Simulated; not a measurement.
Output of an unnamed-code run (abridged):

```
WARN dft: RAYON_NUM_THREADS=1 ignored (pool sized by the plan → 1); use --threads N
Pseudopotentials: kind: paw
Pseudopotential: K, paw, valence charge 9
Pseudopotential: Mg, paw, valence charge 10
Pseudopotential: H, paw, valence charge 1
Crystal: 5 atoms, lattice volume = 62.484 Å³
Basis set: ecut = 420 eV, 1213 PW (Γ), exchange–correlation on 54×54×54 points (8 copies of the dense FFT grid, shifted against one another)
Bands: 16, of which v1, the nominal top of the filled ones, is band 11 counted from 1 (10 counted from 0)
Symmetry: 8 space group operations
Space group: P4mm (ITA 99), of the structure as read, at distance tolerance 4.0e-5 Å
k-points: 40 of 216 (time reversal used)
PAW frozen core: K, regenerated for the run's functional, and the local potential with it
PAW frozen core: Mg, regenerated for the run's functional, and the local potential with it
Initial density: superposition of atomic densities (neutral atoms: chi_scale 0, normalization atom), corrected by the library's trained network
Initial wavefunctions: pseudopotential atomic-orbital guess
Eigensolver: davidson
Functional: x = pbesol(κ = 0.804, μ = 0.12345679012345678), c = pbesol(β = 0.046)
SCF iter   1: F=—  HF=-3476.414288 eV  |F-HF|=—  |Δ(HF+E_count)|=         —  Δρ=6.99e-3  dr2=2.37e-2  ethr=1.77e-3  ⟨swp⟩=4.8  Hψ=2966  notcnv=0  defer=96
all-band conjugate gradients solve this SCF's bands
preconditioner: auto → Resta (q_TF=auto, 2.293 Å⁻¹)
SCF iter   2: F=—  HF=-3476.406664 eV  |F-HF|=—  |Δ(HF+E_count)|=   7.62e-3  Δρ=3.13e-3  dr2=5.16e-3  ethr=1.08e-4  ⟨swp⟩=1.8  Hψ=1048  notcnv=0  defer=108
SCF iter   3: F=—  HF=-3476.404965 eV  |F-HF|=—  |Δ(HF+E_count)|=   1.70e-3  Δρ=2.51e-4  dr2=2.30e-5  ethr=2.34e-5  ⟨swp⟩=2.0  Hψ=822  notcnv=0  defer=118
SCF iter   4: F=—  HF=-3476.405012 eV  |F-HF|=—  |Δ(HF+E_count)|=   4.78e-5  Δρ=7.60e-5  dr2=2.31e-6  ethr=1.04e-7  ⟨swp⟩=2.0  Hψ=1040  notcnv=0  defer=78
SCF iter   5: F=—  HF=-3476.405012 eV  |F-HF|=—  |Δ(HF+E_count)|=   7.97e-7  Δρ=1.58e-5  dr2=1.26e-7  ethr=1.05e-8  ⟨swp⟩=2.0  Hψ=1033  notcnv=0  defer=82
SCF iter   6: F=-3476.405012 eV  HF=-3476.405012 eV  |F-HF|=2.13e-9  |Δ(HF+E_count)|=   3.56e-9  Δρ=2.10e-6  dr2=2.06e-9  ethr=4.55e-10  ⟨swp⟩=8.6  Hψ=3506  notcnv=0
SCF 1 converged in 6 iterations: F = -3476.405012 eV  dr2 = 2.06e-9
SCF converged after 6 iterations
Free energy (F): -3476.405012 eV
Harris-Foulkes:  -3476.405012 eV  (|F-HF|=2.13e-9)
Internal energy: -3476.405012 eV  (E = F + TS)
E sigma→0 (E₀):  -3476.405012 eV
Fermi energy:    3.377388 eV
--- Per-component energies (eV) ---
  E_band       = -463.884327
  E_kinetic    = 370.840465
  E_local      = -2234.588373  (includes V_loc(G=0)·N_el)
  E_nonlocal   = 113.429779
  E_hartree    = 790.169454
  E_xc         = -189.436458
  E_vxc        = -236.480412  (∫ρ·V_xc dr)
  E_paw        = -1044.129714  (= ΣΔE_a)
  E_vpaw       = -57.421858  (= ΣTr[D̂ρ^β])
  E_aug_tail   = -0.003530  (compensation charges beyond the density's cutoff)
  E_ewald      = -1282.853382
  E_core_change = 0.166747  (= ΣΔE_core)
  E_smearing   = -0.000000  (= −TS)
  E_closure    = 0.000000  (closes the sum)
  Σ components = -3476.405012   (vs F -3476.405012, Δ=0.00e0)
--- Forces (eV/Å), atoms counted from 1 ---
  atom   1  K      0.00000000     0.00000000    -0.11639100
  atom   2  Mg    -0.00000000     0.00000000     0.05869847
  atom   3  H     -0.00000000     0.00000000     0.01456352
  atom   4  H      0.00000000     0.00000000     0.01456352
  atom   5  H     -0.00000000     0.00000000     0.02856464
  max |Σ_I F_I| component: 8.41e-7 eV/Å
--- Stress (GPa, compression-positive) ---
        0.257413       0.000000      -0.000000
        0.000000       0.257413       0.000000
       -0.000000       0.000000       0.255284
  P = ⅓ Tr σ = 0.2567 GPa (2.567 kbar)
  The stress holds the Pulay correction. Without it, at fixed plane waves, as pw.x and ABINIT print it: P = 0.1725 GPa
--- Band table (eV; the first three rows and the last of 40) ---
  k-point 0: bands = ["-70.4534", "-37.3955", "-37.3955", "-37.3954", "-25.4132", "-8.9407", "-8.9405", "-8.9405", "-2.3217", "2.8691", "2.8734", "9.1411", "9.1559", "9.1559", "11.4912", "11.5045"]
  k-point 1: bands = ["-70.4534", "-37.3959", "-37.3954", "-37.3954", "-25.4094", "-9.0183", "-8.9344", "-8.9344", "-2.0421", "2.4330", "2.9807", "9.0338", "9.0338", "9.3248", "10.7515", "11.7798"]
  k-point 2: bands = ["-70.4534", "-37.3969", "-37.3954", "-37.3954", "-25.4017", "-9.1664", "-8.9221", "-8.9221", "-1.2911", "1.3644", "3.2322", "8.7816", "8.7816", "9.6025", "10.1458", "12.3543"]
  k-point 39: bands = ["-70.4533", "-37.3972", "-37.3972", "-37.3972", "-25.3704", "-9.1014", "-9.1014", "-9.1011", "1.1820", "1.1820", "1.1824", "5.7615", "8.9797", "8.9797", "8.9845", "13.6835"]
```

The structure:

```
CELL_PARAMETERS angstrom
      3.96816     0.00000     0.00000
      0.00000     3.96816     0.00000
      0.00000     0.00000     3.96816
ATOMIC_POSITIONS crystal
  K  0.00000 0.00000 0.01260
  Mg 0.50000 0.50000 0.50000
  H  0.50000 0.00000 0.50000
  H  0.00000 0.50000 0.50000
  H  0.50000 0.50000 0.00000
```

Question: Write an input that gives this output.

Answer: Other spellings and defaults could give the same log, and not every line can be read from it. The input that was run (DFT, PBEsol, plane waves, default PAW files made with PBE):

Unnamed-code input:
```yaml
# KMgH3
crystal:
  lattice:
    - [3.968160, 0.000000, 0.000000]
    - [0.000000, 3.968160, 0.000000]
    - [0.000000, 0.000000, 3.968160]
  atoms:
    - { symbol: K, position: [0.000000, 0.000000, 0.012600] }
    - { symbol: Mg, position: [0.500000, 0.500000, 0.500000] }
    - { symbol: H, position: [0.500000, 0.000000, 0.500000] }
    - { symbol: H, position: [0.000000, 0.500000, 0.500000] }
    - { symbol: H, position: [0.500000, 0.500000, 0.000000] }
basis:
  ecutwfc: 420.0
kpoints:
  mp_grid: { grid: [6, 6, 6] }
hamiltonian:
  xc: pbesol
  pseudopotentials: { kind: paw }
scf:
  occupations: { method: fixed }
output:
  forces: true
  eigenvalues: true
  stress: true
```

The starting cell comes from a database of computed structures (which also holds hypothetical and non-ambient phases and stackings), without a prior relaxation at this level. Its lattice was rescaled by up to half a per cent. One atom was moved a little off its site on purpose. The unnamed code's pressure includes its estimate of the finite-basis (Pulay) stress.

The unnamed code is a program for electronic structure.
